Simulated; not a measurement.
A geometry from early in the relaxation of a constructed model of the (111) surface of fcc Al, a pseudomorphic layer of Pd in the host's stacking (bottom of the slab: a bare face, its two planes held).

```yaml
crystal:
  lattice:
    - [2.85810, 0.00000, 0.00000]
    - [-1.42905, 2.47518, 0.00000]
    - [0.00000, 0.00000, 30.00000]
  atoms:
    - { symbol: Al, position: [0.33333, 0.66667, 0.26949] }
    - { symbol: Al, position: [0.66667, 0.33333, 0.34728] }
    - { symbol: Al, position: [0.00000, 0.00000, 0.42507] }
    - { symbol: Al, position: [0.33333, 0.66667, 0.50286] }
    - { symbol: Al, position: [0.66667, 0.33333, 0.58064] }
    - { symbol: Al, position: [0.00000, 0.00000, 0.65843] }
    - { symbol: Pd, position: [0.33333, 0.66667, 0.73051] }
```

Set-up: 7 atoms, 13.8 Å thick at the start with caps and adatoms (thin: gaps and levels are the slab's own); mesh 15x15x1; 0.1 eV smearing; dipole correction on; one frame; held to the start's symmetry, so lower structures may exist; no spin, no spin-orbit, no U.

Task: Which of the free atoms feel forces over three tenths of the largest in PBE, and what are they? Held atoms (counted from 1): 1, 2.

Result: 

```json
[
 {"atom": "Pd7", "Fx (eV/Å)": "0.00", "Fy": "0.00", "Fz": "-1.19"},
 {"atom": "Al6", "Fx (eV/Å)": "0.00", "Fy": "0.00", "Fz": "1.08"}
]
```
